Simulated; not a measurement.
## NaNbO3 (Pm-3m, No. 221, 5 atoms in the cell; start mp-3136; high-temperature phase)

Computed with r²SCAN+rVV10 (PAW).

Settings: plane-wave cutoff 560 eV, 8×8×8 k mesh, Fermi–Dirac smearing 0.01 eV, no spin polarisation, scalar-relativistic PAW data made under PBE.

Cell (relaxed at this level):

```xyz
5
Lattice="3.9415 0.0000 0.0000 0.0000 3.9415 0.0000 0.0000 0.0000 3.9415" Properties=species:S:1:pos:R:3 pbc="T T T"
Na     0.0000     0.0000     0.0000
Nb     1.9707     1.9707     1.9707
O      1.9707     1.9707     0.0000
O      0.0000     1.9707     1.9707
O      1.9707     0.0000     1.9707
```

```json
{
  "band_gap": "2.10 eV (on the SCF k mesh)"
}
```

Note: the relaxation could not lower the start's symmetry, so the cell can be a saddle point above a distorted one.

Spin–orbit coupling is not included.

Static lattice: no zero-point or thermal effects.

A start named mp-… is a Materials Project structure, which need not be a measured phase.
